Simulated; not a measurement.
System: F vacancy in ScF3 (charge state +1). The host is described in the hexagonal cell of R-3c, but its octahedra are practically untilted, so it is in effect the cubic ReO3-type phase. The step: one F atom jumps into the vacancy from a nearby F site; the atom moves 2.54 Å along (-0.15, -0.30, 0.15) of the unit cell; the moving atom starts with neighbours Sc at 2.00, Sc at 2.10 Å and ends with Sc at 2.00, Sc at 2.10 Å. DFT values are from the program (plane-wave PAW, 420 eV unless said) in a cell of 96 host sites, spin-restricted, static, with no finite-size correction. The charge state is imposed; whether it is stable for some Fermi level was not computed. Forms of the defect that were not tried may lie lower. For the PBE band: the saddle point's order was not checked, and it lies on a symmetry element of the cell, where a band can be held.

```csv
Level,Forward barrier (eV),Cost of the band or of the saddle's single point
"CHGNet universal potential (has no charge state), its own band",0.48,-
"PBE, the Γ point alone, band relaxed",0.43,around 30 core-minutes (rough)
"PBE, a 2×2×2 k-point mesh shifted by half a step along c, same geometries",0.43,around 11 core-minutes (rough)
```

The program is a first-principles code.
